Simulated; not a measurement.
SiC under load (space group I-4m2), HSE06, rigid bands. Condition of this run: uniaxial stress along [001] of -15 GPa (compression positive) (the target of the relaxation). Band gap 1.95 eV, N_c = 9.02e18 cm⁻³ and N_v = 9.76e19 cm⁻³ at 300 K, conductivity masses along y (a = (0.00, 2.16, 2.27) Å; b = (2.16, 0.00, 2.27) Å; c = (2.16, 2.16, 0.00) Å) of 0.331 mₑ (electrons) and 0.465 mₑ (holes). Take k_BT = 0.02585 eV.

Question: What built-in voltage has an abrupt junction with N_A = 1e17 and N_D = 1e17 cm⁻³, all dopants ionised?

Answer: V_bi = E_g/e − (k_BT/e) ln(N_c N_v/(N_A N_D)) = 1.95 − 0.02585 × 11.39 = 1.66 V, for the computed gap.

Question: Find the intrinsic carrier density and the intrinsic Fermi level.

Answer: n_i = √(N_c N_v) exp(−E_g/2k_BT) = 2.97e19 × exp(−37.71) = 1.2e3 cm⁻³. The level lies (k_BT/2) ln(N_v/N_c) = 31 meV from mid-gap (positive towards the conduction band). Each 0.1 eV added to the gap lowers n_i by a factor of 6.9.

Question: What thermal injection velocity √(2k_BT/πm) limits a ballistic channel along the direction named?

Answer: 9.35e6 cm/s for electrons and 7.89e6 cm/s for holes, a ratio of √(m_h/m_e) = 1.19, for dilute carriers.

Rigid bands with the computed gap; masses take one relaxation time for all states. Spin-orbit coupling is left out; where it splits the top of the valence band, N_v and the p-type Seebeck coefficient come out somewhat high without it. Geometry: cell and atoms relaxed with PBEsol.
